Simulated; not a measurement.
BeS: strain tensor (xx, yy, zz, yz, xz, xy) = (−0.25, +0.79, −0.41, −0.21, +1.31, −0.41) %

The reference is BeS in the zinc blende structure (space group F-43m, No. 216; a = 4.838 Å). Axes: x, y, z lie along the cube axes.

Perturbation: the symmetric strain tensor [-0.0025 -0.0040 0.0130; -0.0040 0.0079 -0.0021; 0.0130 -0.0021 -0.0041], atoms relaxed at fixed cell.

Method: PBEsol, PAW, cutoff 420 eV, scalar-relativistic without spin-orbit coupling. k-mesh 12×12×12 (Γ-centred); smearing 0.05 eV (Fermi–Dirac).

* **Volume per atom**: 14.17 Å³ (base 14.15 Å³)
* **Space group**: P1 (No. 1) (base F-43m (No. 216))
* **Energy relative to the base (free energy F)**: +3.2 meV/atom
* **Pressure (mean of the normal stresses, compression positive)**: -0.08 GPa (base 0.00 GPa)
* **Band gap**: 2.74 eV (base 2.91 eV)
* **Gap character**: indirect, Γ → V
* **Smallest direct gap**: 5.19 eV (base 5.54 eV)
* **Valence-band top at Γ (three highest levels, from the VBM)**: 0.00, -0.16, -0.24 eV (base 0.00, 0.00, 0.00 eV)
* **Valley order (the lowest conduction-band minima on the path, energy above the VBM, named in the base's zone)**: X along [001] 2.74 eV; X along [100] 2.75 eV; X along [010] 2.82 eV (base X along ⟨100⟩ 2.91 eV)
* **Stress (xx, yy, zz, yz, xz, xy; compression positive)**: (0.23, -0.84, 0.37, 0.34, -2.20, 0.66) GPa

No phonon test of stability was made. Labels are those of the standard path for the cell's own space group.
